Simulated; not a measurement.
Abridged output:

```
Pseudopotential: Te, paw, valence charge 16
Pseudopotential: Sb, paw, valence charge 15
Crystal: 10 atoms, lattice volume = 318.210 Å³
Basis set: ecut = 420 eV, 6171 PW (Γ), exchange–correlation on 60×60×288 points (8 copies of the dense FFT grid, shifted against one another)
Bands: 88, of which v1, the nominal top of the filled ones, is band 78 counted from 1 (77 counted from 0)
Symmetry: 12 space group operations
k-points: 24 of 162
Functional: x = pbe(κ = 0.804, μ = 0.2195149727645171), c = pbe(β = 0.06672455060314922)
SCF iter   1: F=—  HF=-67824.387955 eV  |F-HF|=—  |Δ(HF+E_count)|=         —  Δρ=1.43e-2  dr2=8.81e-1  ethr=3.10e-3  ⟨swp⟩=6.7  Hψ=8150  notcnv=0
SCF iter   2: F=—  HF=-67824.327699 eV  |F-HF|=—  |Δ(HF+E_count)|=   6.03e-2  Δρ=8.96e-3  dr2=3.29e-1  ethr=5.65e-4  ⟨swp⟩=2.2  Hψ=2701  notcnv=0  defer=25
SCF 1 converged in 10 iterations: F = -67824.296982 eV  dr2 = 6.19e-10
SCF converged after 10 iterations
Free energy (F): -67824.296982 eV
Internal energy: -67824.295124 eV  (E = F + TS)
E sigma→0 (E₀):  -67824.296053 eV
Entropy (-TS):   -0.001858 eV (-0.186 meV/atom)
Fermi energy:    9.826183 eV
  E_disp       = -4.558617  (pairwise vdW)
--- Forces (eV/Å), atoms counted from 1 ---
  atom   1  Te     0.00000000     0.00000000     0.00036714
  atom   2  Sb     0.00000000    -0.00000000     0.00002048
  atom   3  Te     0.00000000    -0.00000000    -0.00050518
  atom   4  Sb     0.00000000     0.00000000     0.00067508
  atom   5  Te     0.00000000    -0.00000000    -0.00055721
  atom   6  Te     0.00000000    -0.00000000     0.00036714
  atom   7  Sb    -0.00000000     0.00000000     0.00002048
  atom   8  Te    -0.00000000     0.00000000    -0.00050518
  atom   9  Sb     0.00000000    -0.00000000     0.00067508
  atom  10  Te     0.00000000     0.00000000    -0.00055721
--- Stress (GPa, compression-positive) ---
        0.000293       0.000000       0.000000
       -0.000000       0.000293       0.000000
        0.000000       0.000000       0.000157
  P = ⅓ Tr σ = 0.0002 GPa (0.002 kbar)
```

Q: What was computed, and what are the main results?

A: Sb2Te3, 10 atoms in the cell, with PBE-D3(BJ) (PAW; 420 eV plane waves; spin-orbit coupling left out), earlier PAW set. The last SCF converged to F = -67824.296982 eV, or -6782.4297 eV per atom, at a pressure of 0.00 GPa. The total energy compares only with runs of the same code, potentials and settings.

With Sb and Te present, leaving out spin-orbit coupling can change the band edges. No phonon test of stability was made. The cell was made from Sb₂Te₃ in the Bi2Te3 type structure (space group R-3m, No. 166) by this change: the layers are restacked (two layers a cell, second turned by 180° and shifted by a/√3 one way, start P6_3mc; a/√3 is a third of the long diagonal of a hexagonal layer's cell, and shifts in brackets are in units of the in-plane vectors) and relaxed.
